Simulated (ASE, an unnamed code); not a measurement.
CuGaSe2 (chalcopyrite), cell Ga16Cu16Se32, started from the crystal [in the CHGNet run: it stayed crystalline; mean temperature 640 K (target 660 K); density 5.24 g/cm³, volume +6 % from the start crystal's], 660 K. 6 frames were taken from MD with the machine-learned potential CHGNet 0.3.0 in ASE and computed both with PBE, large-core Se run with the unnamed code and with the machine-learned potential CHGNet 0.3.0.

```json
{
  "plane_wave_cutoff": "420 eV",
  "k-points": "Γ only",
  "Fermi-Dirac width": "0.057 eV",
  "spin": "not polarised; no spin-orbit coupling"
}
```

The cell was prepared with CHGNet: settle: 800 steps of 3.0 fs, 660 K, Langevin with a Berendsen-type barostat every 10 steps; hold: 300 steps, 660 K, NVT (Langevin) at the mean cell. A crystal that survives a few picoseconds in a small periodic cell needn't be the stable phase at this temperature. On the run's last frame a denser k-mesh moved the forces by 0.041 eV/Å rms, the static pressure by -0.60 GPa and the free energy by -40 meV/atom, which is about how far such values are converged. Warnings of the run: datasets by core.

### Question
Is the potential accurate for this state? Give its errors.

### Answer

The rms force component in DFT comes out as 0.68 eV/Å and the rms force difference, CHGNet less DFT is 0.191 eV/Å. The relative force difference is 28 % and the slope of CHGNet against DFT forces is 0.78. The rms difference of relative energies is 3.8 meV/atom. The spread of DFT energies over the frames comes out as 12.6 meV/atom and the static pressure, CHGNet less DFT is -1.01 GPa. The force difference by element is Cu 0.093, Ga 0.172, Se 0.233 eV/Å.
Forces are off by 28 % of their rms size. The potential was trained on another code's PBE and PBE+U relaxation paths of database crystals (MPtrj), so part of the difference is that of settings: a denser k-mesh moves the DFT forces of one frame by 0.041 eV/Å rms and its pressure by -0.60 GPa.
